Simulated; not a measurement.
Base system: BeS in the zinc blende structure (space group F-43m, No. 216; a = 4.876 Å). Axes: x, y, z lie along the cube axes.

Method: PBE/PAW, spin-orbit coupling left out, earlier PAW set.

It is then changed as follows: a pure shear with ε_yz = ε_zy = -0.0184, atoms relaxed at fixed cell.

Problem. Predict the stress tensor and what it implies for the stiffness.

Solution. Stress of the strained cell less that of the base (GPa, compression positive):
```
  -0.01    0.00    0.00
   0.00    0.12    3.04
   0.00    3.04    0.12
```

Then −Δσ/γ with γ = 2ε = -0.0368 gives secant stiffness values (nonlinear terms included at this strain): C44 ≈ 82 GPa.

As a check, the harmonic strain energy −½ V₀ Δσ:ε is 5.1 meV/atom; the computed energy rise is 5.0 meV/atom.

Stability against distortions was not tested.
